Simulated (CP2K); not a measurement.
**A self-consistent single point of PdIn (P1, 2 atoms in the cell) with CP2K**

Method of the run: PBE, GPW, DZVP-MOLOPT-SR-GTH basis, GTH-PBE potentials (GTH_POTENTIALS) run with CP2K.

This input was run:

```
&GLOBAL
  PROJECT scf
  RUN_TYPE ENERGY_FORCE
  PRINT_LEVEL MEDIUM
&END GLOBAL
&FORCE_EVAL
  METHOD Quickstep
  STRESS_TENSOR ANALYTICAL
  &DFT
    BASIS_SET_FILE_NAME BASIS_MOLOPT
    POTENTIAL_FILE_NAME GTH_POTENTIALS
    &QS
      METHOD GPW
      EPS_DEFAULT 1E-10
    &END QS
    &MGRID
      CUTOFF 500
      REL_CUTOFF 50
      NGRIDS 5
    &END MGRID
    &SCF
      SCF_GUESS ATOMIC
      EPS_SCF 1E-6
      MAX_SCF 100
      ADDED_MOS 6
      &DIAGONALIZATION
        ALGORITHM STANDARD
      &END DIAGONALIZATION
      &MIXING
        METHOD BROYDEN_MIXING
        ALPHA 0.3
        NBUFFER 12
        BETA 1.5
      &END MIXING
      &SMEAR ON
        METHOD GAUSSIAN
        SIGMA [eV] 0.136
      &END SMEAR
    &END SCF
    &KPOINTS
      SCHEME MACDONALD 8 8 8 0.0625 0.0625 0.0625
    &END KPOINTS
    &XC
      &XC_FUNCTIONAL PBE
      &END XC_FUNCTIONAL
    &END XC
    &PRINT
      &MO
        EIGENVALUES T
        OCCUPATION_NUMBERS T
        NDIGITS 8
        FILENAME mo
        &EACH
          QS_SCF 0
        &END EACH
        ADD_LAST NUMERIC
      &END MO
      &MULLIKEN ON
      &END MULLIKEN
    &END PRINT
  &END DFT
  &SUBSYS
    &CELL
      ABC 3.25000000 3.25000000 3.25000000
      ALPHA_BETA_GAMMA 90.00000000 90.00000000 90.00000000
      PERIODIC XYZ
    &END CELL
    &COORD
      SCALED
      In       0.50130100     0.49835900     0.49346600
      Pd      -0.00130100     0.00164100     0.00653400
    &END COORD
    &KIND In
      BASIS_SET DZVP-MOLOPT-SR-GTH
      POTENTIAL GTH-PBE-q13
    &END KIND
    &KIND Pd
      BASIS_SET DZVP-MOLOPT-SR-GTH
      POTENTIAL GTH-PBE-q18
    &END KIND
  &END SUBSYS
  &PRINT
    &FORCES ON
    &END FORCES
    &STRESS_TENSOR ON
    &END STRESS_TENSOR
  &END PRINT
&END FORCE_EVAL
```

The program printed (abridged):

```
 GLOBAL| Method name                                                        CP2K
 GLOBAL| Project name                                                        scf
 GLOBAL| Run type                                                   ENERGY_FORCE

 CELL| Volume [angstrom^3]:                                            34.328125
 CELL| Vector a [angstrom]:       3.250     0.000     0.000   |a| =     3.250000
 CELL| Vector b [angstrom]:       0.000     3.250     0.000   |b| =     3.250000
 CELL| Vector c [angstrom]:       0.000     0.000     3.250   |c| =     3.250000
 CELL| Angle (b,c), alpha [degree]:                                    90.000000
 CELL| Angle (a,c), beta  [degree]:                                    90.000000
 CELL| Angle (a,b), gamma [degree]:                                    90.000000
 CELL| Numerically orthorhombic:                                             YES
 CELL| Periodicity                                                           XYZ

 DFT| Spin restricted Kohn-Sham (RKS) calculation                            RKS
 DFT| Multiplicity                                                             2
 DFT| Number of spin states                                                    1
 DFT| Charge                                                                   0
 DFT| XC density smoothing                                                  NONE
 DFT| XC derivatives                                                          PW

 QS| Method:                                                                 GPW
 QS| Density plane wave grid type                        NON-SPHERICAL FULLSPACE
 QS| Number of grid levels:                                                    5
 QS| Density cutoff [a.u.]:                                                250.0
 QS| Multi grid cutoff [a.u.]: 1) grid level                               250.0
   [... lines left out ...]
 BRILLOUIN| Wavefunction type                                            COMPLEX
 BRILLOUIN| List of Kpoints [2 Pi/Bohr]                                      260
 BRILLOUIN| Number           Weight            X              Y              Z
 BRILLOUIN|     1           0.00391       -0.37500       -0.37500       -0.37500
 BRILLOUIN|     2           0.00391       -0.37500       -0.37500       -0.25000
 BRILLOUIN|     3           0.00391       -0.37500       -0.37500       -0.12500
   [... 257 lines left out ...]
 *******************************************************************************

 Extrapolation method: initial_guess

 Re-scaling the density matrix to get the right number of electrons
                  # Electrons              Trace(P)               Scaling factor
                           31                31.000                        1.000

 Number of electrons:                                                         31
 Number of occupied orbitals:                                                 16
 Number of molecular orbitals:                                                22

 Number of orbital functions:                                                 50
 Number of independent orbital functions:                                     50
 SCF WAVEFUNCTION OPTIMIZATION

  Step     Update method      Time    Convergence         Total energy    Change
     1 NoMix/Diag. 0.30E+00      -     1.16809847      -183.9965676966 -1.84E+02
     2 Broy./Diag. 0.30E+00      -     0.18888266      -186.8263226197 -2.83E+00
     3 Broy./Diag. 0.30E+00      -     0.07804265      -184.9057581641  1.92E+00
     4 Broy./Diag. 0.30E+00      -     0.01832576      -183.6877390042  1.22E+00
     5 Broy./Diag. 0.30E+00      -     0.00888937      -183.4663277993  2.21E-01
     6 Broy./Diag. 0.30E+00      -     0.00243543      -183.5912058270 -1.25E-01
     7 Broy./Diag. 0.30E+00      -     0.00228381      -183.6122054663 -2.10E-02
   [... 2 lines left out ...]
    10 Broy./Diag. 0.30E+00      -     0.00007039      -183.6043827242 -3.11E-03
    11 Broy./Diag. 0.30E+00      -     0.00004434      -183.6047549366 -3.72E-04
    12 Broy./Diag. 0.30E+00      -     0.00000559      -183.6048958065 -1.41E-04
    13 Broy./Diag. 0.30E+00      -     0.00000381      -183.6049091847 -1.34E-05
    14 Broy./Diag. 0.30E+00      -     0.00000017      -183.6049217427 -1.26E-05
  *** SCF run converged in    14 steps ***

  Electronic density on regular grids:        -30.9999999992        0.0000000008
  Core density on regular grids:               30.9999999981       -0.0000000019
  Total charge density on r-space grids:       -0.0000000012
  Total charge density g-space grids:          -0.0000000012

  Overlap energy of the core charge distribution:               0.00000000000087
  Self energy of the core charge distribution:               -312.87466988229352
  Core Hamiltonian energy:                                     81.15984124976812
  Hartree energy:                                              68.28389157584024
  Exchange-correlation energy:                                -20.17357887464459
  Smearing free energy correction:                             -0.00040581141675
  Fermi energy:                                                 0.45894783640512

  Total energy:                                              -183.60492174272346
  Total energy (extrapolated to sigma->0):                   -183.60471883701510

                     Mulliken Population Analysis

 #  Atom  Element  Kind  Atomic population                           Net charge
       1     In       1         12.414502                              0.585498
       2     Pd       2         18.585498                             -0.585498
 # Total charge                             31.000000                  0.000000

 ENERGY| Total FORCE_EVAL ( QS ) energy [hartree]           -183.604919955097955

 FORCES| Atomic forces [hartree/bohr]
 FORCES|   Atom     x               y               z               |f|
 FORCES|      1 -8.40383423E-04  1.05953077E-03  4.15166842E-03   4.36637154E-03
 FORCES|      2  8.36808145E-04 -1.05515487E-03 -4.14903269E-03   4.36211783E-03
 FORCES| Sum    -3.57527836E-06  4.37589689E-06  2.63573057E-06
 FORCES| Total atomic force                                       6.23523573E-06

 STRESS| Analytical stress tensor [bar]
 STRESS|                        x                   y                   z
 STRESS|      x        8.01503326297E+04  -1.03049076682E+02  -4.07512860176E+02
 STRESS|      y       -1.03049076682E+02   8.01306098838E+04   5.13917224105E+02
 STRESS|      z       -4.07512860176E+02   5.13917224105E+02   7.92824021645E+04
 STRESS| 1/3 Trace                                             7.98544482260E+04
```

The run converged in 14 iterations.

The starting cell has typed, rounded lattice constants, without a prior relaxation at this level. Its atoms were displaced at random from the sites of space group no. 221. Spin polarisation is off. Values carry the incompleteness of an atom-centred basis. With a pressure of about 8 GPa the cell is away from its equilibrium volume at this level.

Cost on one core of a shared machine: roughly 60 s.
